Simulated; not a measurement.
```xyz
16
Lattice="8.5343 0.0016 -0.0001 0.0014 7.3829 0.0005 -0.0001 0.0005 6.9477" Properties=species:S:1:pos:R:3 pbc="T T T"
Cd     0.0705     2.4051     0.0484
Cd     4.1967     2.5103     0.0489
Cd     2.1975     6.2053     0.0451
Cd     6.3388     6.1017    -0.0667
Cd     2.1415     1.2135     3.5129
Cd     6.3927     1.3207     3.4008
Cd     4.1980     4.8917     3.5117
Cd     0.0735     4.8882     3.3979
S      0.0475     2.4356     2.6174
S      4.2176     2.4746     2.6244
S      2.1563     6.1769     2.6179
Se     6.3822     6.1427     2.6051
S      2.1616     1.2264     6.0935
Se     6.3747     1.2631     6.0773
S      4.2187     4.9105     6.0838
Se     0.0491     4.9100     6.0744
```

The mixing enthalpy is taken against the end members in the wurtzite type, relaxed in the same cell and mesh.

Methods: PBE (plane waves to 420 eV, PAW); HSE06 (plane waves to 420 eV, PAW). Geometries and values that name no level are of the first. No spin–orbit coupling; PBE gaps are too small against experiment. Its k-point mesh 3×4×4, Fermi–Dirac width 0.01 eV. HSE06 ran on meshes of its own (2×3×3); its edges and gaps are taken over the mesh and over extra points off it, mostly where PBE has its edges.

Question: Give the composition and order of this alloy cell, and its volume, bond lengths, mixing enthalpy and gap.

Answer: A 16-atom cell of Cd(S,Se) started in the wurtzite structure, site fractions S 0.625, Se 0.375, short-range order -0.07 in the first shell of the mixed sites (0 is random, a negative value favours unlike neighbours), space group P1 at the end.
| Quantity | Result |
|---|---|
| volume per atom | 27.36 Å³ |
| Cd–S bonds | 2.574 Å on average, from 2.559 to 2.586 (20) |
| Cd–Se bonds | 2.673 Å on average, from 2.666 to 2.682 (12) |
| mixing enthalpy per site of the mixed sublattice | 7 meV |
| departure of the mean lattice parameter from Vegard's line | under 0.15 %, inside the noise of the relaxations |
| PBE gap over the mesh and listed points off it | 0.87 eV |
| HSE06 gap (2×3×3 mesh) | 1.84 eV |
| gap bowing from this cell (PBE) | 0.1 eV |
